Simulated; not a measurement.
Starting geometry of a relaxation of a model of amorphous In24O39Ga2, as a machine-learned potential (CHGNet) left it. It is a model cell: composition and starting density were chosen by hand, and all elements were melted together.

```
Ga2In24O39
1.0
    9.69325     0.00000     0.00000
    0.00000     9.69325     0.00000
    0.00000     0.00000     9.69325
In O Ga
24 39 2
Direct
  0.16585   0.46600   0.94426
  0.88253   0.93330   0.77228
  0.07694   0.58865   0.25149
  0.88870   0.28585   0.90298
  0.24806   0.09951   0.86450
  0.37067   0.40883   0.23435
  0.57873   0.32960   0.47079
  0.25045   0.79837   0.71200
  0.92836   0.62510   0.56358
  0.69346   0.68977   0.27929
  0.46940   0.02546   0.19762
  0.09101   0.17608   0.17605
  0.48851   0.44152   0.85573
  0.23279   0.45220   0.56903
  0.92886   0.21051   0.51878
  0.60645   0.13964   0.80543
  0.85584   0.63403   0.94097
  0.37032   0.75393   0.37145
  0.16410   0.85450   0.05213
  0.04602   0.90399   0.39484
  0.67075   0.94037   0.52243
  0.70432   0.35309   0.17648
  0.79475   0.00110   0.12836
  0.55945   0.82309   0.94654
  0.27562   0.54370   0.75781
  0.55352   0.45793   0.64215
  0.08654   0.93206   0.85656
  0.66965   0.32503   0.93732
  0.77432   0.28839   0.39124
  0.11776   0.75181   0.54792
  0.07261   0.65056   0.03676
  0.56917   0.49767   0.31146
  0.55650   0.12831   0.57024
  0.70387   0.70868   0.51062
  0.10563   0.24510   0.94341
  0.91940   0.69787   0.35212
  0.50269   0.77705   0.17849
  0.26187   0.02303   0.66050
  0.68747   0.93431   0.30508
  0.27395   0.55292   0.37674
  0.86776   0.21182   0.11360
  0.79065   0.83843   0.98376
  0.83763   0.16048   0.73656
  0.88312   0.72109   0.74326
  0.26976   0.05879   0.09073
  0.60583   0.63736   0.84084
  0.14574   0.38957   0.18685
  0.65136   0.93066   0.74676
  0.41315   0.23356   0.82054
  0.96488   0.47235   0.84509
  0.88944   0.98134   0.54069
  0.79225   0.55039   0.13431
  0.34834   0.29360   0.47288
  0.34363   0.84034   0.90483
  0.00127   0.96625   0.17710
  0.36793   0.48284   0.02953
  0.59581   0.03429   0.01846
  0.38035   0.97649   0.38634
  0.09192   0.12834   0.39692
  0.18861   0.78837   0.25983
  0.01826   0.42282   0.54368
  0.51726   0.24063   0.23549
  0.43182   0.75199   0.58338
  0.58095   0.64702   0.64533
  0.35911   0.10621   0.52504
```

The numbers are results of PBE, scalar-relativistic without spin-orbit coupling (plane waves to 420 eV, PAW), not measurements. Sampling: the zone centre alone; Fermi-Dirac width 0.02 eV; no spin polarisation. The cell may change its volume, not its shape.

Neighbours within In-In 3.12 Å, In-O 2.78 Å, In-Ga 2.90 Å, O-O 1.58 Å, O-Ga 2.26 Å, Ga-Ga 2.68 Å count as bonded. Two cations that share two anions don't count as bonded, nor two that share one unless they lie closer than In-In 3.04 Å, In-Ga 2.82 Å, Ga-Ga 2.61 Å.

Task: What does the relaxation do?

Result: The energy falls by 4 meV/atom in 16 steps, and the largest force component goes from 0.29 to 0.029 eV/Å. Self-consistency was reached. The volume changes by +0.3 %, to 913.4 Å³ (the energy change holds a step of up to some meV/atom where a fresh plane-wave basis is taken at the new cell). Stress components of up to 1.5 GPa stay. Mean coordination at one set of cut-offs (metal atoms count anions alone where O, N, F or Cl are present): In 5.62 to 5.67, O 3.67 to 3.69, Ga 4.00 to 4.00.

Task: Which 6 atoms move most, and how (Å, apart from the cell's own change and a common shift)?

Result: 
| atom | dx | dy | dz |
|---|---|---|---|
| O34 | -0.73 | 0.27 | -0.27 |
| O63 | -0.49 | -0.35 | 0.12 |
| O44 | -0.47 | -0.23 | -0.20 |
| O58 | 0.46 | -0.02 | 0.22 |
| In14 | 0.37 | 0.12 | 0.06 |
| In9 | 0.22 | -0.23 | 0.14 |
